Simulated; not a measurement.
We consider antifluorite Li2Se, described by PBEsol (plane waves, PAW).

Numerical settings: plane-wave cutoff 520 eV, 10×10×10 k mesh, Fermi–Dirac smearing 0.01 eV, scalar-relativistic PAW data made under PBE.

The cell has the measured lattice: a = b = c = 6.002 Å, α = β = γ = 90.00°.

**Question.** Give the computed band gap and smallest direct gap on the k points sampled.

**Answer.** 
- band gap: 2.84 eV (indirect)
- smallest direct gap on the k points sampled: 3.24 eV

Note: cell and atoms aren't relaxed at this level (pressure -0.9 GPa).

Spin–orbit coupling is not included.

Computing time: roughly 7 core-seconds.

The program is a first-principles code.
